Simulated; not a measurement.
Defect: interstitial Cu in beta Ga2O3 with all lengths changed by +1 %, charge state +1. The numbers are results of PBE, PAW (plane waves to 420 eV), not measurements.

Settings: 120 host sites, the strained lattice (strain from the relaxed PBE one, atoms relaxed), the Γ point alone, smearing 0.01 eV, spin-restricted, no image-charge correction. Energies are static. The charge state is imposed; whether it is stable for some Fermi level was not computed. Sites that were not tried may lie lower.

The step: Cu moves alone to another site; the atom moves 1.56 Å along (0.00, -0.50, 0.00) of the unit cell; the moving atom starts with neighbours 2 O at 1.82 Å and ends with 2 O at 1.82 Å. On the band's own sampling the forward barrier is 0.31 eV. Harmonic modes of the moving Cu atom alone, all others held, come from finite differences of 0.015 Å. The saddle point's order was not checked, and it lies on a symmetry element of the cell, where a band can be held.

Task: Which three frequencies does the atom have at the start and at the saddle point?

Result: start 3.1, 4.7, 11.0 THz; saddle point 2.7i, 4.1 and 8.1 THz.

Task: What attempt frequency and zero-point change of the barrier follow from these modes alone, and what classical rate at 700 K?

Result: ν = (3.1 × 4.7 × 11.0) / (4.1 × 8.1) ≈ 4.7 THz. The zero-point energy changes the barrier by h/2 × (12.3 − 18.8) THz = -0.014 eV. The classical rate is ν exp(−0.31/0.0603) ≈ 3e10 s⁻¹. One atom's modes give a rough prefactor, not that of the whole cell.
